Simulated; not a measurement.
Take CsPbBr3 in the cubic perovskite structure (space group Pm-3m, No. 221; a = 6.0028 Å) as the base.

(Cell as relaxed with PBE.)

Levels (PAW): PBE (420 eV, no spin-orbit coupling); PBEsol (420 eV, without spin-orbit coupling).

Each level relaxes its own structure.

| quantity | PBE | PBEsol |
|---|---|---|
| volume per atom | 43.26 Å³ | 40.50 Å³ |
| lattice parameter a | 6.003 Å | 5.872 Å |
| band gap | 1.78 eV | 1.43 eV |
| gap character | direct at R | direct at R |
| electron mass (degenerate bands, along [100]) | 0.091, 0.84, 0.84 mₑ | 0.077, 0.74, 0.74 mₑ |
| hole mass | 0.18 mₑ | 0.13 mₑ |

PBE's volume per atom lies 2.76 Å³ above PBEsol's (6.8 %); PBE's lattice parameter a lies 0.131 Å above PBEsol's (2.2 %); PBE's band gap lies 0.35 eV above PBEsol's; the two agree on the gap character. Neither level is exact; PBEsol is the comparison here, not a measurement.

With Pb present, leaving out spin-orbit coupling can change the band edges. Masses are band curvatures over ±0.01 Å⁻¹ around the edge. Stability against distortions was not tested. Many cubic perovskites are stable only at high temperature; tilts and polar distortions were not tested. This is not the structure that CsPbBr3 has at room temperature and ambient pressure.
